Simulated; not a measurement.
Worked sum: formation energy of Si3N4 (Fd-3m) from the elements

Consider the formation energy of Si3N4 (Fd-3m) from the elements. Reaction: 3 Si (diamond) + 2 N2 (gas) → Si3N4 (Fd-3m). A negative value means that the right-hand side lies lower. The value is per atom of the solid.

Si3N4 (Fd-3m), 14 atoms in the cell; this is a structure built by hand that this text hasn't matched to a measured one. Conventional cell: a = b = c = 7.789 Å, α = β = γ = 90.00°.

Setting: static, neutral cells (PAW) whose structures rest at the PBE level. The program runs with its default PAW set. Other levels take these structures. The lattices are those relaxed with PBE, so at other levels the solids can be strained, which adds to the spread. A dispersion term (D3(BJ), or D4 for r2SCAN) was computed beside these levels and is taken off wherever the name lacks it.

Total energies of the cells in eV, at zero smearing width. They compare only within one column; the weights balance every element.

```
cell           atoms  weight       r2SCAN   PBE+D3(BJ)
-------------  -----  ------  -----------  -----------
Si3N4 (Fd-3m)     14      +1  -6928.53870  -6904.23894
Si (diamond)       2      −3  -1278.13039  -1272.23499
N2 (gas)           2      −4   -769.61785   -768.03814
```

r2SCAN: (-6928.53870) − 3 × (-1278.13039) − 4 × (-769.61785) = -15.676 eV; dividing by 14 atoms gives -1.12 eV/atom.

PBE+D3(BJ): (-6904.23894) − 3 × (-1272.23499) − 4 × (-768.03814) = -15.381 eV; dividing by 14 atoms gives -1.10 eV/atom.

What follows from the r2SCAN value: A formula unit of Si3N4 has 7 atoms, so it forms with -1.1197 × 7 = -7.838 eV, or -756.2 kJ/mol at 96.485 kJ/mol per eV.
